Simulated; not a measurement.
Base system: GaAs in the zinc blende structure (space group F-43m, No. 216; a = 5.659 Å). Axes: x, y, z lie along the cube axes.

Perturbation: compressive biaxial strain of 1.02 % in the plane normal to [001], as in epitaxy on a mismatched substrate; the out-of-plane cell vector and the atoms relax.

Levels (PAW): PBEsol (420 eV, no spin-orbit coupling); r2SCAN (500 eV, no SOC); HSE06 (420 eV, spin-orbit coupling left out).

One geometry, relaxed with PBEsol, under each level:

| level | band gap | lowest conduction level above the VBM at special points | electron mass | pressure |
|---|---|---|---|---|
| PBEsol | 0.46 eV | Γ 0.46 eV; N 0.91 eV; X 1.26 eV; M 1.38 eV | 0.033 mₑ out of plane, 0.028 mₑ in plane (at Γ) | 0.81 GPa |
| r2SCAN | 1.04 eV | Γ 1.04 eV; N 1.35 eV; X 1.67 eV; M 1.80 eV | 0.058 mₑ out of plane, 0.055 mₑ in plane (at Γ) | 1.16 GPa |
| HSE06 | 1.44 eV | Γ 1.44 eV; N 1.73 eV; X 1.96 eV | – | – |

Single points use the geometry relaxed with PBEsol. Their cutoffs differ, which shifts pressures a little. Effective masses come from finite differences of ±0.01 Å⁻¹. Stability against distortions was not tested. Labels are those of the standard path for the cell's own space group.
